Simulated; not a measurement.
The parent structure is KF in the rock salt structure (space group Fm-3m, No. 225; a = 5.4207 Å). Axes: x, y, z lie along the cube axes.

The values are results of Kohn–Sham DFT with the PBE functional, run with PAW and 420 eV plane waves, spin-orbit coupling left out, not measurements.

For the base:

| Property | Value |
|---|---|
| Shortest interatomic distance | 2.710 Å |

Now apply this change: the cell is stretched by 1.00 % along z with no lateral relaxation, atoms relaxed at fixed cell.

**Question.** Predict the new stress, energy relative to the base and shortest interatomic distance.

**Answer.** The stress (xx, yy, zz, yz, xz, xy; compression positive) is (-0.14, -0.14, -0.55, 0.00, 0.00, 0.00) GPa; the energy rises by 0.3 meV/atom; the shortest interatomic distance stays 2.710 Å.

The cells carry an imposed strain or load. Whether these cells are dynamically stable was not tested.
